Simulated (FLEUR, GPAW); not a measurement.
A FLEUR input for a self-consistent single point of ZrSe2 (P-3m1, 3 atoms in the cell) (DFT, PBE, all-electron FLAPW (FLEUR), scalar-relativistic valence):

Input of the input generator:

```
ZrSe2
&input film=f /
1.0000000000 -0.0000000192 0.0000000000
-0.4999999834 0.8660254134 0.0000000000
0.0000000000 0.0000000000 1.6792596925
7.0731131878
1.0 1.0 1.0

3
40 0.0000000000 0.0000000000 -0.0000000000
34 0.6666666667 0.3333333333 0.7558800000
34 0.3333333333 0.6666666667 0.2441200000

&comp jspins=1 /
&kpt div1=8 div2=8 div3=4 gamma=t /
&end /
```

```xml
<?xml version="1.0" encoding="UTF-8" standalone="no"?>
<fleurInput fleurInputVersion="0.39">
   <comment>
      ZrSe2                                                                                               
   </comment>
   <calculationSetup>
      <cutoffs Kmax="4.0" Gmax="20.0" GmaxXC="20.0" numbands="0"/>
      <scfLoop itmax="80" minDistance="0.00001" maxIterBroyd="15" imix="Anderson" alpha="0.05" precondParam="0.0" spinf="2.0"/>
      <coreElectrons ctail="T" frcor="F" kcrel="0" coretail_lmax="0"/>
      <xcFunctional name="pbe" relativisticCorrections="F"/>
      <magnetism jspins="1"/>
      <soc l_soc="F" theta="0.0" phi="0.0" spav="F"/>
      <expertModes spex="0" secvar="F"/>
      <geometryOptimization l_f="T" forcealpha="1.0" forcemix="BFGS" epsdisp="0.00001" epsforce="0.00001"/>
      <ldaU l_linMix="F" mixParam="0.05" spinf="1.0"/>
   </calculationSetup>
   <cell>
      <bzIntegration valenceElectrons="44.0" mode="hist" fermiSmearingEnergy="0.00183747">
         <kPointListSelection listName="default-1"/>
         <!-- k-points included here -->
         <xi:include xmlns:xi="http://www.w3.org/2001/XInclude" href="kpts.xml"> </xi:include>
      </bzIntegration>
      <!-- symmetry operations included here -->
      <xi:include xmlns:xi="http://www.w3.org/2001/XInclude" href="sym.xml"> </xi:include>
      <bulkLattice scale="1.0">
         <bravaisMatrix>
            <row-1>    7.0731131877999998    -0.0000001358037732     0.0000000000000000</row-1>
            <row-2>   -3.5365564764863211     6.1254957724894874     0.0000000000000000</row-2>
            <row-3>    0.0000000000000000     0.0000000000000000    11.8775938767627220</row-3>
         </bravaisMatrix>
      </bulkLattice>
   </cell>
   <atomSpecies>
      <species name="Zirconium (Zr)" element="Zr" atomicNumber="40">
         <mtSphere radius="2.50" gridPoints="829" logIncrement="0.015"/>
         <atomicCutoffs lmax="7" lnonsphr="5"/>
         <electronConfig flipSpins="F">
            <coreConfig>(1s1/2) (2s1/2) (2p1/2) (2p3/2) (3s1/2) (3p1/2) (3p3/2) (3d3/2) (3d5/2)</coreConfig>
            <valenceConfig>(4s1/2) (4p1/2) (4p3/2) (5s1/2) (4d3/2) (4d5/2)</valenceConfig>
            <stateOccupation state="(4d3/2)" spinUp="0.4" spinDown="0.4"/>
            <stateOccupation state="(4d5/2)" spinUp="0.6" spinDown="0.6"/>
         </electronConfig>
         <energyParameters s="5" p="5" d="4" f="4"/>
         <lo type="SCLO" l="0" n="4" eDeriv="0"/>
         <lo type="SCLO" l="1" n="4" eDeriv="0"/>
         <lo type="SCLO" l="1" n="4" eDeriv="1"/>
         <lo type="SCLO" l="2" n="4" eDeriv="2"/>
         <lo type="SCLO" l="3" n="4" eDeriv="2"/>
      </species>
      <species name="Selenium (Se)" element="Se" atomicNumber="34">
         <mtSphere radius="2.13" gridPoints="705" logIncrement="0.018"/>
         <atomicCutoffs lmax="6" lnonsphr="4"/>
         <electronConfig flipSpins="F">
            <coreConfig>(1s1/2) (2s1/2) (2p1/2) (2p3/2) (3s1/2) (3p1/2) (3p3/2)</coreConfig>
            <valenceConfig>(3d3/2) (3d5/2) (4s1/2) (4p1/2) (4p3/2)</valenceConfig>
            <stateOccupation state="(4p1/2)" spinUp="0.6666666666667" spinDown="0.6666666666667"/>
            <stateOccupation state="(4p3/2)" spinUp="1.3333333333333" spinDown="1.3333333333333"/>
         </electronConfig>
         <energyParameters s="4" p="4" d="4" f="4"/>
         <lo type="SCLO" l="2" n="3" eDeriv="0"/>
         <lo type="SCLO" l="0" n="4" eDeriv="2"/>
         <lo type="SCLO" l="1" n="4" eDeriv="2"/>
         <lo type="SCLO" l="3" n="4" eDeriv="2"/>
      </species>
   </atomSpecies>
   <atomGroups>
      <atomGroup species="Zirconium (Zr)">
         <relPos label="                   1">.0000000000 .0000000000 .0000000000</relPos>
         <force calculate="T" relaxXYZ="TTT"/>
      </atomGroup>
      <atomGroup species="Selenium (Se)">
         <relPos label="                   2">-1.000/3.000 1.000/3.000 -.2441200000</relPos>
         <relPos label="                   3">1.000/3.000 -1.000/3.000 .2441200000</relPos>
         <force calculate="T" relaxXYZ="TTT"/>
      </atomGroup>
   </atomGroups>
   <output dos="F" band="F" slice="F">
      <checks vchk="F" cdinf="F"/>
      <bandDOS minEnergy="-.5*Htr" maxEnergy="0.5*Htr" sigma="0.015" storeEVData="T"/>
      <vacuumDOS vacdos="F" integ="F" star="F" nstars="0" locx1="0.0" locy1="0.0" locx2="0.0" locy2="0.0" nstm="0" tworkf="0.0"/>
      <unfoldingBand unfoldBand="F" supercellX="1" supercellY="1" supercellZ="1"/>
      <plotting iplot="0" polar="F">
         <plot TwoD="T" vec1="  1.0  0.0  0.0" vec2="  0.0  1.0  0.0" vec3="  0.0  0.0  1.0" zero="  0.0  0.0  0.0" file="plot"/>
      </plotting>
      <chargeDensitySlicing numkpt="0" minEigenval="0.0" maxEigenval="0.0" nnne="0" pallst="F"/>
      <specialOutput eonly="F"/>
      <magneticCircularDichroism mcd="F" energyLo="-10.0" energyUp="0.0"/>
   </output>
  <!-- We include the file relax.xml here to enable relaxations (see documentation) -->
  <xi:include xmlns:xi="http://www.w3.org/2001/XInclude" href="relax.xml"> <xi:fallback/> </xi:include>
</fleurInput>
```

Task: Write the same calculation as an input for GPAW.

Result: One input that does it (others would too):

```python
from ase import Atoms
from ase.units import GPa
from gpaw import GPAW

atoms = Atoms(['Zr', 'Se', 'Se'],
              cell=[[3.742930, 0.000000, 0.000000],
                    [-1.871465, 3.241473, 0.000000],
                    [0.000000, 0.000000, 6.285352]],
              scaled_positions=[[0.000000, 0.000000, 0.000000],
                                [0.666667, 0.333333, 0.755880],
                                [0.333333, 0.666667, 0.244120]],
              pbc=True)

calc = GPAW(mode={'name': 'pw', 'ecut': 550},
            xc='PBE',
            kpts={'size': (8, 8, 4), 'gamma': True},
            occupations={'name': 'fermi-dirac', 'width': 0.05},
            nbands=-8,
            convergence={'density': 1e-05, 'bands': -6},
            symmetry={'symmorphic': False, 'tolerance': 0.0005},
            maxiter=120)

atoms.calc = calc

energy = atoms.get_potential_energy()
print('Energy (eV):', round(energy, 6))
forces = atoms.get_forces()
print('Forces (eV/Ang):')
print(forces.round(5))
stress = atoms.get_stress()
print('Stress (GPa, Voigt):', (stress / GPa).round(4))
```

Basis, cutoffs, solver keys and any potentials are the target program's own. This input uses DFT PBE, plane waves, GPAW PAW datasets PBE (gpaw-data 1.0.1).

The starting cell comes from a database of computed structures (which also holds hypothetical and non-ambient phases and stackings), without a prior relaxation at this level. Its lattice was rescaled by a random factor within 2.5 % of one.
